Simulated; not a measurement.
Where the default PAW files enter, the runs use the earlier of the program's two default sets.

Here is the system:

```
Si
1.0
    3.84928     0.00000     0.00000
   -1.92464     3.33357     0.00000
    1.92464     1.11119     3.14292
Si
2
Cartesian
  1.92464   3.33357   2.35719
  0.00000   0.00000   0.00000
```

Space group of this cell: Fd-3m, diamond. The cell is taken as given.

Level of theory: r2SCAN (plane waves, PAW).

The current runs along the normal of the first two printed vectors; no spin-orbit coupling. Scaled by the factor s: all lengths (ions clamped). Meshes 12×12×12 and 12×12 across the current in all rows.

| s | mean pressure (GPa) | band gap (eV) |
|---|---|---|
| 0.98 | 6.7 | ? |
| 1.00 | 0.0 | 0.77 |
| 1.02 | -5.1 | 0.87 |

Task: Take the slope of the band gap against ln s from the two given rows, extrapolate to s = 0.98, and say what the run there gives.

Result: Slope = (0.87 − 0.77) / ln 1.02 ≈ 5 eV. The line gives 0.77 + 5 × ln 0.98 = 0.67 eV. The run gives 0.66 eV, 0.01 eV under the line.
